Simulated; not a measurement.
A periodic model of amorphous Zr$_{20}$O$_{42}$Si:

```
CELL_PARAMETERS angstrom
      9.48151     0.00441     0.23300
      0.00441     9.21439    -0.06114
      0.23300    -0.06114     9.34128
ATOMIC_POSITIONS crystal
  Zr 0.22673 0.52926 0.22743
  Zr 0.45522 0.14464 0.50446
  Zr 0.46188 0.80003 0.80481
  Zr 0.48196 0.74132 0.37922
  Zr 0.77992 0.30747 0.52210
  Zr 0.07610 0.83804 0.26019
  Zr 0.69665 0.20587 0.93347
  Zr 0.08648 0.10926 0.00483
  Zr 0.74480 0.80987 0.06796
  Zr 0.82838 0.64094 0.39657
  Zr 0.10250 0.29814 0.70485
  Zr 0.55852 0.40032 0.24497
  Zr 0.15775 0.20395 0.36766
  Zr 0.79504 0.52993 0.80474
  Zr 0.19791 0.61770 0.57222
  Zr 0.11364 0.69870 0.93431
  Zr 0.02387 0.93920 0.62418
  Zr 0.43015 0.02613 0.15280
  Zr 0.35996 0.41369 0.88730
  Zr 0.92567 0.43009 0.11581
  O  0.82001 0.92643 0.67734
  O  0.01227 0.51500 0.74074
  O  0.57642 0.19361 0.12759
  O  0.85424 0.83204 0.25209
  O  0.15965 0.44004 0.43085
  O  0.65532 0.61122 0.26639
  O  0.39821 0.43694 0.10013
  O  0.27190 0.43937 0.68792
  O  0.25393 0.16985 0.57718
  O  0.76697 0.52898 0.58353
  O  0.54718 0.83906 0.16797
  O  0.41211 0.53370 0.34485
  O  0.53337 0.97781 0.66704
  O  0.02285 0.89261 0.02745
  O  0.57098 0.32908 0.45949
  O  0.72195 0.98877 0.96565
  O  0.07394 0.99775 0.41898
  O  0.39473 0.95279 0.95006
  O  0.33218 0.64239 0.87480
  O  0.23932 0.72521 0.37568
  O  0.69968 0.09581 0.48932
  O  0.88988 0.64082 0.97760
  O  0.40113 0.71517 0.59629
  O  0.81610 0.39629 0.31700
  O  0.22028 0.73083 0.11979
  O  0.66972 0.79803 0.48277
  O  0.12498 0.49283 0.01504
  O  0.04525 0.08781 0.78528
  O  0.20438 0.03689 0.18192
  O  0.72691 0.42281 0.01458
  O  0.64195 0.69836 0.85939
  O  0.21887 0.24855 0.89410
  O  0.37138 0.22198 0.31397
  O  0.08822 0.29656 0.19110
  O  0.14139 0.79363 0.72999
  O  0.98494 0.23679 0.52983
  O  0.52952 0.29852 0.83053
  O  0.99346 0.73699 0.50352
  O  0.80322 0.30704 0.74911
  O  0.90512 0.22099 0.01752
  O  0.00103 0.60043 0.25067
  O  0.43137 0.96555 0.37970
  Si 0.68638 0.94568 0.58001
```

Methods: PBE, scalar-relativistic without spin-orbit coupling; r2SCAN, scalar-relativistic without spin-orbit coupling; HSE06, scalar-relativistic without spin-orbit coupling. Neutral PBE cell, which sets geometry, pressure and energy: sampling: a 2×2×2 Γ-centred mesh; Fermi-Dirac width 0.02 eV; no spin polarisation. Exact exchange is cut at the faces of this 9 Å cell, which leaves hybrid gaps a finite-size error.

A CHGNet melt-quench gave the starting glass, which DFT then relaxed. O atoms were pushed apart during the dynamics, to hinder bonds among them. The hot cell started wider than the set density and was brought back towards it in steps. It is the lowest in DFT energy of 2 quenches. It is a model cell: composition and starting density were chosen by hand, and all elements were melted together. No dispersion term was used. The simulated quench is rapid and tends to freeze in more defects than a deposited or slowly cooled glass has. A cell of this size samples the disorder only roughly. The volume was held where the preparation left it and the shape relaxed. Cycles of charging lowered its energy after that relaxation.

Give the pressure, the energy against reference phases and the spacing of the highest filled and lowest empty levels.


- Pressure on a 2×2×2 Γ-centred mesh = -0.15 GPa
- Largest force and stress component on that mesh (the relaxation ran on the zone centre alone) = 0.11 eV/Å and 0.7 GPa
- Energy relative to monoclinic ZrO2 + ZrSiO4 (I4_1/amd) (lowest mix at this level among the phases computed, not always the ambient ones) = 0.169 eV/atom
- Level gap on a 2×2×2 Γ-centred mesh (PBE) = 3.43 eV
- Level gap at the zone centre (PBE) = 3.48 eV
- Level gap at the zone centre (r2SCAN) = 3.93 eV
- Level gap at the zone centre (HSE06) = 5.02 eV
- Distance between the nearest levels spread over more than a fifth of the atoms or a third of the atoms of their main element (six at least) (PBE, zone centre) = 3.64 eV

At PBE and the zone centre, how localised are the states just below and above the Fermi level (participation number: the atoms over which a state spreads)?

The highest filled state is spread over 7.4 atoms' worth, largest on O25, with weights by element (charge in smoothed Voronoi cells) O 0.96, Zr 0.04, Si 0.00. The lowest empty state is spread over 24.0 atoms' worth, largest on Zr20, with weights by element (charge in smoothed Voronoi cells) Zr 0.65, O 0.35, Si 0.00.

At PBE the levels at the filled edge of the gap are localised (band-tail or defect states).

Cut-offs for bonds: Zr-Zr 3.41 Å, Zr-O 2.78 Å, Zr-Si 2.93 Å, O-O 1.58 Å, O-Si 2.12 Å, Si-Si 2.60 Å. Two cations that share two anions don't count as bonded, nor two that share one unless they lie closer than Zr-Zr 3.32 Å, Zr-Si 2.85 Å, Si-Si 2.38 Å.

Added carriers, by PBE, scalar-relativistic without spin-orbit coupling on the zone centre alone. Charged cells keep the cell fixed and stand in a uniform background, with no image correction, at a width of 0.01 eV; where the count is odd the moment is locked at 1 μB, unless the neutral cell bore moments. Each starts from the undistorted neutral geometry alone. PBE's self-interaction favours spread-out carriers, so it can miss traps that a hybrid finds.

What happens at PBE when the cell takes an extra electron and the atoms relax?

Relaxation lowers the charged cell by 0.35 eV. The largest moves are O60 0.20 Å, O22 0.15 Å, O50 0.14 Å, Zr20 0.11 Å. The level that holds the added charge spreads over 8.0 atoms' worth, most on Zr14 (weight 0.24): a partly localised carrier. No bond crosses its cut-off with a change of over 0.15 Å (metal-metal contacts aside). Made neutral again at that geometry, the cell lies +0.56 eV from the neutral start.

What happens at PBE when the cell takes a hole and the atoms relax?

Relaxation lowers the charged cell by 0.26 eV. The largest moves are O56 0.28 Å, O26 0.23 Å, O32 0.19 Å, O25 0.18 Å. The level that was emptied spreads over 3.4 atoms' worth, most on O25 (weight 0.47): a localised (trapped) carrier, which neighbours of that atom can share. Bonds broken: Zr9-O26, Zr12-O50. Bonds formed: Zr11-O59. Made neutral again at that geometry, the cell lies +0.83 eV from the neutral start.
